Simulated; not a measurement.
Data:

```
CELL_PARAMETERS angstrom
      0.00000     2.59905     2.56704
      2.59905     0.00000     2.56704
      2.59905     2.59905     0.00000
ATOMIC_POSITIONS crystal
  Be 0.00000 0.00000 0.00000
  Se 0.25000 0.25000 0.25000
```

The numbers are results of r2SCAN with spin-orbit coupling, rigid bands (plane waves, PAW), not measurements. Condition of this run: biaxial stress xx = yy = -1 GPa (compression positive) (the target of the relaxation). How the cell was made: cell and atoms relaxed with r2SCAN, then loaded as said.

Q: Predict the hole conductivity mass (n e² τ/σ) at 300 K, by direction if it differs.

A: 0.63 (x), 0.63 (y), 0.58 (z) mₑ.

Q: What conductivity effective mass do dilute electrons have at 300 K?

A: 0.29 (x), 0.29 (y), 0.75 (z) mₑ.

Q: And the band gap?

A: 2.92 eV at this level; semilocal functionals usually fall short of the measured gap.

Rigid bands, one relaxation time for all states, no polarons.
